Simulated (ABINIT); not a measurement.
## How far to go with shifted k-point meshes: BP (R3m, 2 atoms in the cell)

```yaml
crystal:
  lattice:
    - [0.00000, 2.28135, 2.28135]
    - [2.28135, 0.00000, 2.28135]
    - [2.28135, 2.28135, 0.00000]
  atoms:
    - { symbol: B, position: [0.00633, 0.00633, 0.00633] }
    - { symbol: P, position: [0.25000, 0.25000, 0.25000] }
```

Method of the run: PBE, norm-conserving pseudopotentials (PseudoDojo nc-sr-05 PBE standard) (plane waves; ABINIT).

Base settings: pseudos = [B.upf, P.upf]; ecut = 38 Ha; ixc = 11; occopt = 3; tsmear = 0.00183747 Ha; ngkpt = 7 7 7; nshiftk = 1; shiftk = 0 0 0; potentials = PseudoDojo nc-sr-05 PBE standard; nband = 9.

In this ladder: shiftk = 0.5 0.5 0.5.

Only quantities that move along the ladder and can be compared are tabulated.

The count of work is k-points × plane waves × bands × iterations; it is no time. 

The starting cell has typed, rounded lattice constants, without a prior relaxation at this level. Its lattice was rescaled by up to half a per cent. One atom was moved a little off its site on purpose. In the base run, forces exceed 1 eV/Å.

Steps (ngkpt): 2 2 2; 3 3 3; 4 4 4; 5 5 5; 6 6 6; 7 7 7; 8 8 8; 9 9 9; 10 10 10; 12 12 12; 15 15 15; 18 18 18; 20 20 20.

What is the coarsest ngkpt that holds the forces within 0.02 eV/Å of the last step, with all finer ones?

5 5 5, at 0.025 of the last step's count of work; the step before is off by 0.029 eV/Å.

What is the coarsest ngkpt that holds the free energy within 2 meV/atom of the last step, with all finer ones?

4 4 4, at 0.013 of the last step's count of work; the step before is off by 8.2 meV/atom.

What is the coarsest ngkpt that holds the pressure within 0.05 GPa of the last step, with all finer ones?

4 4 4, at 0.013 of the last step's count of work; the step before is off by 0.19 GPa.

```tsv
ngkpt	free energy less the last step's (meV/atom)	pressure (GPa)	largest difference of a force vector from the last step's (eV/Å)	count of work / last
2 2 2	72.75	-0.45	0.010	0.0026
3 3 3	8.23	-1.21	0.042	0.0077
4 4 4	1.77	-1.35	0.029	0.013
5 5 5	0.62	-1.38	0.015	0.025
6 6 6	0.27	-1.39	0.008	0.036
7 7 7	0.12	-1.39	0.004	0.057
8 8 8	0.06	-1.39	0.002	0.078
9 9 9	0.03	-1.39	0.001	0.11
10 10 10	0.01	-1.39	0.000	0.14
12 12 12	0.00	-1.39	0.000	0.24
15 15 15	0.00	-1.39	0.000	0.45
18 18 18	0.00	-1.39	0.000	0.74
20 20 20	0.00	-1.39	0.000	1.0
```
